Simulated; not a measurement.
Step by step: formation energy of NaCl2 (Pa-3) from the elements

We look at the formation energy of NaCl2 (Pa-3) from the elements. Reaction: Na (bcc) + Cl2 (gas) → NaCl2 (Pa-3). A negative value means that the right-hand side lies lower. The value is per atom of the solid.

NaCl2 (Pa-3), 12 atoms in the cell; this is a structure built by hand that this text hasn't matched to a measured one; metallic (partly filled levels) with PBE. It was run without spin polarisation, though each formula unit has an odd number of electrons; a magnetic state, which wasn't tried, may lie lower and needn't be metallic. Conventional cell: a = b = c = 6.7989 Å, α = β = γ = 90.00°.

The program with PAW potentials; structures come from PBE relaxations, nuclei static, no net charge. The program runs with its default PAW set. Other levels take these structures. The lattices are those relaxed with PBE, so at other levels the solids can be strained. A dispersion term (D3(BJ), or D4 for r2SCAN) was computed beside these levels and is taken off wherever the name lacks it.

Total energies of the cells in eV, at zero smearing width. They compare only within one column; the weights balance every element.

```json
[
 {"cell": "NaCl2 (Pa-3)", "atoms": "12", "weight": "+1", "r2SCAN": "-14635.95733"},
 {"cell": "Na (bcc)", "atoms": "1", "weight": "−4", "r2SCAN": "-1488.61466"},
 {"cell": "Cl2 (gas)", "atoms": "2", "weight": "−4", "r2SCAN": "-2167.03331"}
]
```

r2SCAN: (-14635.95733) − 4 × (-1488.61466) − 4 × (-2167.03331) = -13.365 eV; dividing by 12 atoms gives -1.11 eV/atom.

What follows from the r2SCAN value: A formula unit of NaCl2 has 3 atoms, so it forms with -1.1138 × 3 = -3.341 eV, or -322.4 kJ/mol at 96.485 kJ/mol per eV.
